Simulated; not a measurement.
# fluorite-type NiSi2 (0 0 1) on wurtzite ZnO (1 1 0) (film strained to the substrate, faces as cut)

A periodic stack without vacuum, fluorite-type NiSi2 (0 0 1) on wurtzite ZnO (1 1 0) (film strained to the substrate, faces as cut): substrate slab Zn16O16, film Ni8Si16, surface cells [[0, 1], [-1, 0]] and [[0, -1], [2, 1]], film strained by -2.8 and +4.3 %, faces OZn/OZn and Si/Ni as cut (like faces can put a slab off its formula).

The start was prepared with a machine-learned potential, and the result is one local minimum, with the in-plane cell held and forces under 0.04 eV/Å; the film can end far from its bulk form.

Calculation: PBE (plane waves to 420 eV, PAW). No spin–orbit coupling; the runs are not spin-polarised; PBE gaps are too small against experiment. Its k-point mesh 5×5×1, Fermi–Dirac width 0.05 eV.

The interface area is 30.1 Å² and the period is 24.58 Å. The gaps between the outermost planes at the two interfaces comes out as 1.57 and 1.70 Å and the Ni–Zn contacts across the interfaces within 1.22 times the sum of covalent radii is 3, mean 2.66 Å. The Ni–O contacts across the interfaces within 1.22 times the sum of covalent radii is 2, mean 2.00 Å and the Si–Zn contacts across the interfaces within 1.22 times the sum of covalent radii is 2, mean 2.33 Å. The O–Si contacts across the interfaces within 1.22 times the sum of covalent radii comes out as 2, mean 1.77 Å.

```
CELL_PARAMETERS angstrom
      5.67967    -0.00068    -0.08033
     -0.00006     5.29362    -0.04946
      2.00159    -0.69219    24.55683
ATOMIC_POSITIONS crystal
  Zn 0.85613 0.48911 0.03171
  Zn 0.51871 0.99786 0.03207
  O  0.83243 0.86252 0.04081
  O  0.52443 0.37134 0.03549
  Zn 0.33334 0.51161 0.09885
  Zn 0.00214 0.01086 0.10002
  O  0.33179 0.88821 0.09811
  O  0.00245 0.38667 0.09813
  Zn 0.81433 0.52261 0.16495
  Zn 0.48218 0.02176 0.16506
  O  0.81385 0.90080 0.16701
  O  0.48131 0.40078 0.16585
  Zn 0.29574 0.53528 0.23186
  Zn 0.96343 0.03568 0.23231
  O  0.29679 0.91480 0.23301
  O  0.96201 0.41469 0.23246
  Zn 0.77577 0.54806 0.29854
  Zn 0.44435 0.04823 0.29924
  O  0.77735 0.92697 0.29968
  O  0.44216 0.42723 0.29942
  Zn 0.25453 0.56356 0.36450
  Zn 0.92988 0.06305 0.36420
  O  0.26104 0.94284 0.36862
  O  0.92155 0.44122 0.36694
  Zn 0.73298 0.57153 0.43243
  Zn 0.41145 0.07699 0.43402
  O  0.74329 0.94890 0.43128
  O  0.40015 0.45356 0.43187
  Zn 0.23466 0.57221 0.50037
  Zn 0.87157 0.06372 0.49873
  O  0.24322 0.97510 0.50846
  O  0.87847 0.45515 0.50175
  Ni 0.95107 0.78364 0.74765
  Ni 0.45732 0.28769 0.74761
  Ni 0.46582 0.78736 0.64480
  Ni 0.99578 0.26099 0.63304
  Ni 0.89319 0.82810 0.96026
  Ni 0.39102 0.32883 0.96246
  Ni 0.41938 0.80490 0.85469
  Ni 0.92306 0.30354 0.85368
  Si 0.20582 0.03565 0.69493
  Si 0.72243 0.52660 0.69073
  Si 0.72677 0.03095 0.69277
  Si 0.21504 0.52502 0.69265
  Si 0.76302 0.95712 0.58809
  Si 0.35817 0.47305 0.58492
  Si 0.31253 0.02508 0.57627
  Si 0.79376 0.50508 0.57227
  Si 0.16035 0.07046 0.91292
  Si 0.65938 0.56741 0.91088
  Si 0.65102 0.06534 0.91156
  Si 0.15214 0.56374 0.91288
  Si 0.68557 0.04382 0.80244
  Si 0.18839 0.54631 0.80222
  Si 0.18882 0.04512 0.80161
  Si 0.68639 0.54736 0.80161
```
